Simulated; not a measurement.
**AlP: response to strain**

Start from AlP in the zinc blende structure (space group F-43m, No. 216; a = 5.479 Å). Axes: x, y, z lie along the cube axes.

Strains are applied to the cell and any free atomic positions relax; under biaxial strain the out-of-plane vector relaxes too; under stress the whole cell relaxes.

Level of theory: r2SCAN, PAW, 500 eV (spin-orbit coupling left out).

Candidates:
(a) strain tensor (xx, yy, zz, yz, xz, xy) = (−0.24, +1.01, −1.47, −0.06, −0.65, −0.94) %
(b) strain tensor (xx, yy, zz, yz, xz, xy) = (−0.89, −1.79, −0.61, −1.62, −1.41, +1.18) %
(c) uniaxial strain ε_yy = +5.44 %
(d) uniaxial stress, 8 GPa compression along x
(e) biaxial strain +2.49 %, plane normal [001], relaxed out of plane

Notes on the quantities. energy relative to the base: free energy F.

Task: Order them by energy relative to the base, lowest first.

Result: (a) strain tensor (xx, yy, zz, yz, xz, xy) = (−0.24, +1.01, −1.47, −0.06, −0.65, −0.94) % (+3.9 meV/atom), (e) biaxial strain +2.49 %, plane normal [001], relaxed out of plane (+11 meV/atom), (b) strain tensor (xx, yy, zz, yz, xz, xy) = (−0.89, −1.79, −0.61, −1.62, −1.41, +1.18) % (+17 meV/atom), (c) uniaxial strain ε_yy = +5.44 % (+25 meV/atom), (d) uniaxial stress, 8 GPa compression along x (+75 meV/atom)

Beyond what the load breaks, stability against distortions was not tested.
